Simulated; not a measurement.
Base system: Sc in the hcp (Mg type) structure (space group P6_3/mmc, No. 194; a = 3.275 Å, c = 5.105 Å; relaxed with 0.1 eV smearing). Axes: x lies along a and z along c of the hexagonal cell.

Calculations: PBEsol/PAW, spin-orbit coupling left out.

Before the change:

| Item | Value |
|---|---|
| Pressure | 0.0 GPa |

One thing is altered: biaxial strain −1.50 %, plane normal [001], relaxed out of plane (Cartesian); in-plane vectors clamped, the third vector and the atoms free.

Problem. Estimate the effect on the out-of-plane strain.

Solution. The out-of-plane strain amounts to +0.90 %.

Problem. How does this affect the pressure?

Solution. The pressure (mean of the normal stresses, compression positive) goes from zero to 1.3 GPa.

Stability against distortions was not tested. The final runs are not spin-polarised.
